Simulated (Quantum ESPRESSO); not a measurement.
# Relaxation of cell and atoms of Li₃Sb (Fm-3m, 4 atoms in the cell) at several settings

```
Li3Sb
1.0
   -3.32509     0.00000     3.32509
    0.00000     3.32509     3.32509
   -3.32509     3.32509     0.00000
Li Sb
3 1
Direct
  0.50000   0.50000   0.50000
  0.25000   0.25000   0.25000
  0.75000   0.75000   0.75000
  0.00000   0.00000   0.00000
```

Base: Quantum ESPRESSO with PBEsol, SSSP 1.1.2 efficiency (PBE) pseudopotentials. Its settings: ecutwfc = 40 Ry; ecutrho = 320 Ry; occupations = smearing; smearing = marzari-vanderbilt; degauss = 0.0147 Ry; input_dft = pbesol; potentials = {Li: li_pbe_v1.4.uspp.F.UPF, Sb: sb_pbe_v1.4.uspp.F.UPF}; K_POINTS = automatic 6 6 6 1 1 1; conv_thr = 1e-10 Ry. Starting volume 18.38 Å³ per atom.

Each line gives the change from the base single point and the result:

- calculation: scf → vc-relax; tprnfor: true → default; tstress: true → default; ecutwfc: 40 Ry → 24 Ry; ecutrho: 320 Ry → 192 Ry: pressure -77.98 GPa; final cell a = 4.2195 Å, b = 4.2195 Å, c = 4.2195 Å, α = 60.00°, β = 60.00°, γ = 60.00°; final volume per atom 13.28 Å³; relaxation steps 4; free energy against the base single point 1426.5 meV/atom. This collapse is an artefact: 24 Ry is far too low for these potentials, and the spurious (Pulay) stress of the incomplete basis shrinks the cell. The pressure and energy are from the last single point, whose plane-wave basis is rebuilt for the final cell, so the cell isn't a relaxed one.
- calculation: scf → vc-relax; tprnfor: true → default; tstress: true → default; ecutwfc: 40 Ry → 56 Ry; ecutrho: 320 Ry → 448 Ry: pressure 0.01 GPa; final cell a = b = c = 4.5893 Å, α = β = γ = 60.00°; final volume per atom 17.09 Å³; relaxation steps 5; free energy against the base single point -12.6 meV/atom, which holds both the relaxation and the change of cutoff.
- calculation: scf → vc-relax; tprnfor: true → default; tstress: true → default; vdw_corr: default → grimme-d3; dftd3_version: default → 4; dftd3_threebody: default → false [DFT, PBEsol-D3(BJ), plane waves, SSSP 1.1.2 efficiency (PBE) pseudopotentials]: pressure 0.09 GPa; final cell a = b = c = 4.4629 Å, α = β = γ = 60.00°; final volume per atom 15.71 Å³; relaxation steps 5.

The starting cell comes from a database of published, mostly measured structures (it also holds non-ambient and calculated ones), without a prior relaxation at this level. Its lattice was rescaled by a random factor within 2.5 % of one.
